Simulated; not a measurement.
Start from CdSiP2 in the chalcopyrite structure (space group I-42d, No. 122; a = 5.6443 Å, c = 10.5003 Å).

Levels (PAW, earlier PAW set): PBEsol (420 eV, no spin-orbit coupling); HSE06 (420 eV, no spin-orbit coupling).

Its gap is 1.24 eV with PBEsol and 2.00 eV with HSE06.

Modification: an isotropic linear strain of −0.98 %, atoms relaxed at fixed cell.

With PBEsol the gap becomes 1.18 eV.

Q: If the HSE06 correction stayed the same, what would the HSE06 gap be, and what does the HSE06 run give?

A: A rigid correction of +0.76 eV gives 1.94 eV. The HSE06 run gives 1.93 eV, so the two effects roughly add.

Single points use the geometry relaxed with PBEsol. No phonon test of stability was made.
